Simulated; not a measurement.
**Defect calculation: Ti on the Si site in 3C silicon carbide**

Method: PBE, PAW (plane waves to 420 eV). Cell: 64 sites, 2×2×2; final energies on a 2×2×2 shifted mesh. Site at the start: the Si site. Charged cells carry a point-charge image correction with potential alignment at far atoms. Dielectric constants: PBE linear response of the host. Host gap at this level: 1.37 eV. Finite-size and sampling errors can reach tenths of an eV here. Levels are measured in PBE's own, too narrow, gap. Spin–orbit coupling is left out, and no Hubbard U is applied to the open shells. Each state is the lowest found from its start.

Formation energies E_f are given with the Fermi level at the valence-band maximum. Chemical conditions: C-rich (Δμ(Si) = -0.41 eV, Δμ(Ti) = -1.66 eV, bounded by rock-salt TiC; only phases computed here count, gases as isolated molecules at 0 K); Si-rich (Δμ(Si) = 0.00 eV, Δμ(Ti) = -1.70 eV, bounded by TiSi2 (Cmcm); only phases computed here count, gases as isolated molecules at 0 K). Reference phases: Si: silicon, Ti: hcp Ti.

| charge | moment (μB) | largest move off a lattice site (Å) | image correction with alignment (eV) | E_f, C-rich (eV) | E_f, Si-rich (eV) |
|---|---|---|---|---|---|
| +1* | fractional | 0.12 | – | – | – |
| 0 | not spin-polarised | 0.11 | 0.00 | 2.40 | 2.84 |
| −1† | 1.0 | 0.12 | 0.01 | – | – |

* At this level the carrier isn't localised at the defect: at charge +1 holes occupy the valence band. Such a state is shallow or no state of the defect, and this cell gives it no level.

† Not settled in this cell, so no level is given: charge −1: carriers not clearly localised, level within 0.1 eV of a band edge or past it.

Flagged in the runs: a doubtful potential alignment.
